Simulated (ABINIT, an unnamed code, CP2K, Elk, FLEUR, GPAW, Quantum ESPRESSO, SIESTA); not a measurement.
## Code comparison for Na₂S (Fm-3m, 3 atoms in the cell)

Self-consistent single point.

```
Na2S
1.0
    0.00000     3.33213     3.33213
    3.33213     0.00000     3.33213
    3.33213     3.33213     0.00000
Na S
2 1
Direct
  0.25000   0.25000   0.25000
  0.75000   0.75000   0.75000
  0.00000   0.00000   0.00000
```

All programs got the same cell, k-point mesh and kind of occupations (in the unnamed code's words: kpoints.mp_grid.grid = 6 6 6; scf.occupations.method = fermi_dirac; scf.occupations.width = 0.02 eV); potentials, basis and cutoffs are each program's usual ones.

```tsv
code	model	pressure (GPa)	gap on the mesh (eV)	k-points	cutoff
Elk	PBE, all-electron FP-LAPW, Elk's shipped species files, APW+lo basis with extra local orbitals	–	2.303	16	rgkmax 8
SIESTA	GGA PBE, numerical atomic orbitals DZP, PseudoDojo PBE standard norm-conserving potentials (rewritten from UPF to PSML)	-1.85	2.298	132	grid 400 Ry
unnamed code	PBE, default PAW files	-1.12	2.308	16	default
ABINIT	PBE, norm-conserving pseudopotentials (PseudoDojo nc-sr-05 PBE standard)	-1.09	2.306	16	44 Ha
GPAW	PBE, GPAW PAW datasets PBE (gpaw-data 1.0.1)	-1.15	2.316	16	800 eV
FLEUR	PBE, all-electron FLAPW (FLEUR), scalar-relativistic valence	–	2.336	16	Kmax 4 1/bohr
Quantum ESPRESSO	PBE, GBRV 1.5 ultrasoft (PBE) pseudopotentials	-1.02	2.307	16	40 Ry
CP2K	PBE, GPW, DZVP-MOLOPT-SR-GTH basis, GTH-PBE potentials (GTH_POTENTIALS)	-1.01	2.223	112	grid 950 Ry
```

A dash marks a value that a program does not give, or that is left out as unsure.

Gaps are read on the mesh.

The spread over the programs that give each value: pressure within 0.84 GPa; gap on the mesh within 0.113 eV.

The starting cell has typed, rounded lattice constants, without a prior relaxation at this level. Its lattice was rescaled by a random factor within 2.5 % of one.

Task: Why do the programs differ, and what cannot be compared?

Result: Differences of this kind can come from the potentials, where these differ, and from what each basis and cutoff leave unconverged. The valence holds different numbers of electrons (SIESTA 24, the unnamed code 24, ABINIT 24, GPAW 20, FLEUR 24, Quantum ESPRESSO 24, CP2K 24). The zero of total energies and Fermi levels follows the potentials and each program's conventions, so they are not compared here. SIESTA and CP2K use small atom-centred bases, whose incompleteness enters pressures, forces and empty levels differently from a plane-wave cutoff. Elk and FLEUR treat all electrons, but the usual bases taken here (sphere radii, linearisation, local orbitals, empty states) were not tested for convergence, so the values are no reference for the others. The unnamed code's pressure is given at a fixed set of plane waves, as the other plane-wave codes print theirs. The programs reduce the same mesh by symmetry to different extents, which changes the work and not the result.

Keys are those of the unnamed code.
